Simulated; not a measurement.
An H-capped wurtzite ZnO nanowire along [0001], 48 atoms a period besides the caps, stretched and compressed along its axis from its relaxed period of 5.189 Å, atoms relaxed at each length.

Method: PBE (plane waves to 420 eV, PAW). Mesh 1×1×6. No spin polarisation. It repeats along c; a and b span vacuum. An idealised model, cut from the bulk lattice. Symmetry and one short period hold its shape; lower forms weren't sought. On relaxing, bonds broke or formed, so the name tells the start alone. Buckling under compression is shut out by symmetry and the short period. Energies are free energies at a Fermi–Dirac width of 0.02 eV, from the unstrained cell.

| strain (%) | energy (meV a period) | axial force (nN) | PBE gap (eV) |
|---|---|---|---|
| -3.0 | +167 | -3.60 | 2.55 |
| -1.5 | +38 | -1.69 | 2.50 |
| 0.0 | 0 | +0.02 | 2.45 |
| +1.5 | +40 | +1.61 | 2.40 |
| +3.0 | +152 | +2.99 | 2.34 |
| +6.0 | +565 | +5.42 | 2.22 |

The slope of the force at zero strain is 110 nN.
